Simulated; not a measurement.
Start from AlHO2 (space group Cmc2_1, No. 36; a = 2.8685 Å, b = 11.8833 Å, c = 3.7154 Å; layered, stacked along the b axis).

Level of theory: PBEsol (plane waves to 420 eV, PAW, no SOC).

The change: a hydrostatic pressure of 5 GPa.

Question: Estimate the effect on the mean gap deformation potential ΔEg/Δln V.

Answer: The mean gap deformation potential ΔEg/Δln V amounts to -8.4 eV.

Load acts through the strain it causes; cell and atoms are relaxed under it. No phonon test of stability was made. Competing high-pressure phases were not computed. No dispersion term is included in the PBEsol runs.

The program is a quantum-chemistry and plane-wave code.
